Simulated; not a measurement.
Surface: alpha-Al2O3(0001), fully hydroxylated, (sqrt3 x sqrt3)R30 cell, 3 oxygen layers, lowest OH layer fixed; cell 8.3 x 8.3 Å at 120°; about 4 Å thick over its heavy atoms, 18 atoms held. The numbers are results of PBE-D3(BJ) (plane waves to 420 eV, PAW), not measurements. k mesh 1 x 1 x 1. The slab states were run without spin polarisation. A thicker slab, a larger cell or a denser mesh can move such energies by a tenth of an eV or more. Barriers come from a climbing-image nudged elastic band between relaxed ends, or a saddle search from its top (force threshold 0.05 eV/Å), without zero-point or thermal terms. The relaxed ends are local minima reached from one prepared geometry each.

The reaction: H2O attacks the fragment of SiH4 (once exchanged) and H2 forms, starting from the surface left by an earlier step (SiH4 exchanges a ligand with a surface O-H group and H2 forms), after H2 has left.

Top of the path, atoms near the reaction:

```
atom     x (Å)  y (Å)  z (Å)
------  ------  -----  -----
O(1)    -1.712  2.821  6.178
O(3)    -3.894  4.267  6.350
O(6)    -1.586  5.425  6.172
O(7)    -4.029  1.288  6.170
H(48)   -6.299  5.046  7.075
H(54)   -1.529  4.974  7.033
H(55)   -4.547  2.112  6.164
Si(a0)  -4.010  4.290  7.974
H(a2)   -5.425  3.875  8.364
H(a3)   -3.642  2.668  8.425
H(a4)   -4.030  5.662  8.588
O(b0)   -2.136  4.192  8.647
H(b1)   -2.750  3.127  8.681
H(b2)   -2.106  4.651  9.505
```

A partial Hessian moves only the atoms 3, a0, a2, a3, a4, b0, b1, b2; the rest stay at rest.

### Question
What modes does it give at the top, and is this a first-order saddle within these atoms?

### Answer
1286i, 93, 101, 112, 164, 211, 326, 338, 450, 494, 577, 662, 706, 847, 912, 942, 1029, 1138, 1310, 1719, 1816, 1954, 2085, 3668 cm^-1. One clearly imaginary mode, so it is.

### Question
At the start the same atoms give 71, 98, 107, 165, 172, 235, 242, 301, 355, 447, 461, 708, 727, 771, 912, 929, 938, 992, 1596, 2083, 2157, 2182, 3350, 3750 cm^-1. What is the zero-point correction to the barrier, and the harmonic (Vineyard) prefactor?

### Answer
Zero-point correction -0.13 eV, half the sum of the real modes at the top less that at the start, which turns the barrier of 1.81 eV into 1.68 eV. Prefactor about 4e+12 per second, the product of the start's frequencies over that of the top's real ones, within this small set of atoms; it goes with the uncorrected barrier, not with the corrected one.
